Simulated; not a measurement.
In a bare PbS wire along [100], square section, 8 atoms a period, the lowest empty band has its minimum at the zone edge and lies 0.028 eV higher 0.0327 Å⁻¹ away along the axis.

All values below come from PBE (plane waves to 420 eV, PAW). Mesh 1×1×6. No spin polarisation. Periodic along z alone, with about 11 Å of vacuum beside it. An idealised model, cut from the bulk lattice. It keeps the symmetry and period of its start, so it need not be a minimum against all distortions. Values not marked SOC lack spin–orbit coupling.

Question: Estimate the electron mass along the axis.

Answer: For a parabola ΔE = ħ²Δk²/2m, and ħ²/2mₑ = 3.810 eV Å². So m/mₑ = 3.810 × 0.0327²/0.028 = 0.15. The curvature over a step a third as long gives 0.14; the band is close to a parabola here.
